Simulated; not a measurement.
Start of a relaxation of Ga(As,Sb) alloy cell Ga2AsSb (zinc blende start), prepared with a machine-learned potential:

```
CELL_PARAMETERS angstrom
      0.00099     5.98465     5.98450
      5.98549     0.00000     5.98549
      5.98450     5.98465     0.00099
ATOMIC_POSITIONS crystal
  Ga 0.01049 0.00929 0.98967
  Ga 0.01369 0.99502 0.49627
  Ga 0.01049 0.49055 0.98967
  Ga 0.99627 0.49502 0.51369
  Ga 0.48445 0.00573 0.00409
  Ga 0.48967 0.99055 0.51049
  Ga 0.50410 0.50573 0.98445
  Ga 0.48967 0.50929 0.51049
  As 0.12363 0.12456 0.12725
  As 0.12377 0.12623 0.62377
  Sb 0.12301 0.62471 0.12756
  As 0.12377 0.62623 0.62377
  Sb 0.62609 0.12390 0.12610
  Sb 0.62756 0.12471 0.62301
  Sb 0.62610 0.62390 0.12610
  As 0.62725 0.62456 0.62363
```

Calculation: PBE (plane waves to 420 eV, PAW). Scalar-relativistic, without spin–orbit coupling. Its k-point mesh 4×4×4, Fermi–Dirac width 0.01 eV.

Held fixed: nothing of the cell; free forces relaxed under 0.03 eV/Å.

### Question
What does it relax into, and how much energy is released?

### Answer
The energy falls by 0.016 eV, and the end has space group Ima2, which the start had and the run cannot lower.

```
CELL_PARAMETERS angstrom
     -0.00316     5.98592     5.98653
      5.98336     0.00000     5.98336
      5.98653     5.98592    -0.00316
ATOMIC_POSITIONS crystal
  Ga 0.00954 0.00845 0.99038
  Ga 0.01144 0.99531 0.49794
  Ga 0.00954 0.49164 0.99038
  Ga 0.99794 0.49531 0.51144
  Ga 0.48475 0.00513 0.00498
  Ga 0.49038 0.99164 0.50954
  Ga 0.50498 0.50513 0.98475
  Ga 0.49038 0.50845 0.50954
  As 0.12428 0.12518 0.12535
  As 0.12546 0.12454 0.62546
  Sb 0.12591 0.62499 0.12411
  As 0.12546 0.62454 0.62546
  Sb 0.62524 0.12476 0.12524
  Sb 0.62411 0.12499 0.62591
  Sb 0.62524 0.62476 0.12524
  As 0.62535 0.62518 0.62428
```
